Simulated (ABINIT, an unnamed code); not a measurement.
An ABINIT input for a self-consistent single point of YIr₂ (Fd-3m, 6 atoms in the cell) (DFT, PBEsol, plane waves, norm-conserving pseudopotentials (PseudoDojo nc-sr-04 PBEsol standard)):

```
# YIr2, PseudoDojo nc-sr-04 PBEsol standard
pp_dirpath "./"
pseudos "Y.upf, Ir.upf"
acell 3*1.0
rprim
        -0.0000000000    7.0811250424    7.0811250424
         7.0811250424   -0.0000000000    7.0811250424
         7.0811250424    7.0811250424   -0.0000000000
natom 6
ntypat 2
znucl 39 77
typat 1 1 2 2 2 2
xcart
         7.0811250424    7.0811250424    7.0811250424
        10.6216875636   10.6216875636   10.6216875636
         1.7702812606    5.3108437818    5.3108437818
         5.3108437818    5.3108437818    1.7702812606
         5.3108437818    1.7702812606    5.3108437818
         1.7702812606    1.7702812606    1.7702812606
ecut 980 eV
occopt 3
tsmear 0.136 eV
nband 57
kptopt 1
ngkpt 6 6 6
nshiftk 1
shiftk 0 0 0
nstep 100
toldfe 1.0e-09
prtwf 0
prtden 0
prtvol 1
```

Write the same calculation as an input for the unnamed code.

This is the input that was run; spellings and numerical settings could be chosen otherwise.

Unnamed-code input:
```yaml
# YIr2
crystal:
  lattice:
    - [0.000000, 3.747170, 3.747170]
    - [3.747170, 0.000000, 3.747170]
    - [3.747170, 3.747170, 0.000000]
  atoms:
    - { symbol: Y, position: [0.500000, 0.500000, 0.500000] }
    - { symbol: Y, position: [0.750000, 0.750000, 0.750000] }
    - { symbol: Ir, position: [0.625000, 0.125000, 0.125000] }
    - { symbol: Ir, position: [0.125000, 0.125000, 0.625000] }
    - { symbol: Ir, position: [0.125000, 0.625000, 0.125000] }
    - { symbol: Ir, position: [0.125000, 0.125000, 0.125000] }
kpoints:
  mp_grid:
    grid: [6, 6, 6]
hamiltonian:
  xc: pbesol
  pseudopotentials:
    paw: { folder: ./paw }
    kind: paw
scf:
  occupations:
    method: fermi_dirac
    width: 0.136
output:
  forces: true
  eigenvalues: true
  stress: true
```

Basis settings and potentials, where a program has them, do not carry over. This input uses DFT, PBEsol, plane waves, PAW files made with PBE. Both were run: pressure -0.05 GPa in ABINIT and 0.09 in the unnamed code. The unnamed code's pressure is the one without its finite-basis correction.

On ABINIT: the starting cell comes from a database of computed structures (which also holds hypothetical and non-ambient phases and stackings), without a prior relaxation at this level. Its lattice was rescaled by a random factor within 2.5 % of one. Spin polarisation is off.

On the unnamed code: the starting cell comes from a database of computed structures (which also holds hypothetical and non-ambient phases and stackings), without a prior relaxation at this level. Its lattice was rescaled by a random factor within 2.5 % of one. Spin polarisation is off.
